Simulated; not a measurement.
```xyz
28
Lattice="4.0512 0.0000 0.0000 0.0000 5.7272 0.0000 0.0000 0.0000 29.3190" Properties=species:S:1:pos:R:3 pbc="T T T"
Al     0.0000    -0.0711    -0.0176
As     2.0256     1.3297     0.0520
Al     2.0256     2.7852     2.0437
As     0.0000     4.2114     2.0091
Al     0.0000    -0.0852     4.0429
As     2.0256     1.3449     4.0572
Al     2.0256     2.7795     6.0754
As     0.0000     4.2115     6.0754
Al     0.0000    -0.0852     8.1078
As     2.0256     1.3449     8.0935
Al     2.0256     2.7852    10.1070
As     0.0000     4.2114    10.1416
Al     0.0000    -0.0711    12.1684
As     2.0256     1.3297    12.0987
In     2.0256     2.8946    14.2350
P      0.0000     4.4218    14.1925
In     0.0000     0.0472    16.3785
P      2.0256     1.5559    16.4095
In     2.0256     2.9148    18.5728
P      0.0000     4.4219    18.5580
In     0.0000     0.0481    20.7349
P      2.0256     1.5539    20.7349
In     2.0256     2.9148    22.8969
P      0.0000     4.4219    22.9117
In     0.0000     0.0472    25.0912
P      2.0256     1.5559    25.0602
In     2.0256     2.8946    27.2347
P      0.0000     4.4218    27.2773
```

Levels used, each named beside its values: PBE (plane waves to 420 eV, PAW); HSE06 (plane waves to 420 eV, PAW). Geometries and values that name no level are of the first. Spin–orbit coupling is left out; PBE gaps are too small against experiment. Its k-point mesh 6×4×1, Fermi–Dirac width 0.01 eV. HSE06 ran on meshes of its own (5×4×5); its edges and gaps are taken over the mesh and over extra points off it, mostly where PBE has its edges.

**Question.** This cell holds two materials in layers. Name them, and give its gap and band alignment.

**Answer.** A (110) superlattice of 7 layers of AlAs and 7 of InP (both in the zinc blende type), in-plane lattice that of AlAs; the cell holds Al7As7In7P7. Offsets are the edge of InP less that of AlAs.
| Item | Result |
|---|---|
| strain of bulk InP held on this lattice, in plane and along the normal | -3.85 and -3.89 %, then +2.99 % |
| PBE gap of the superlattice over the mesh and listed points off it | 0.88 eV |
| valence offset, InP less AlAs (PBE) | +0.35 eV |
| conduction offset, InP less AlAs (PBE) | -0.69 eV |
| alignment (PBE) | type I (straddling) |
| valence offset, InP less AlAs (HSE06 edges on the PBE line-up) | +0.38 eV |
| conduction offset, InP less AlAs (HSE06 edges on the PBE line-up) | -0.54 eV |
| alignment (HSE06 edges on the PBE line-up) | type I (straddling) |
